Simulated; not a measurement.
A bare Cu wire, cut from fcc Cu along [100] and collapsed on relaxation to a body-centred tetragonal packing, 25 atoms a period, stretched and compressed along its axis from its relaxed period of 2.556 Å, atoms relaxed at each length.

These are PBE (plane waves to 420 eV, PAW) values and carry that method's errors. Mesh 1×1×18. No spin polarisation. One-dimensional cell, 18.5 Å wide across the wire. An idealised model. Its relaxed period is far shorter than the cubic lattice constant of fcc Cu, and its cross-section is wider than that of the fcc cut, so the values are not those of an fcc wire. It keeps the symmetry and the number of atoms a period of its start, so it need not be a minimum against all distortions. Buckling under compression is shut out by symmetry and the short period. Energies are free energies at a Fermi–Dirac width of 0.05 eV, from the unstrained cell.

| strain (%) | energy (meV a period) | axial force (nN) |
|---|---|---|
| -3.0 | … | … |
| -1.5 | +26 | -2.25 |
| 0.0 | 0 | 0.00 |
| +1.5 | +22 | +1.65 |
| +3.0 | … | … |
| +6.0 | +261 | +5.04 |

Fill in the missing entries.


- +3.0, energy (meV a period): +75
- +3.0, axial force (nN): +2.71
- -3.0, energy (meV a period): +113
- -3.0, axial force (nN): -5.26
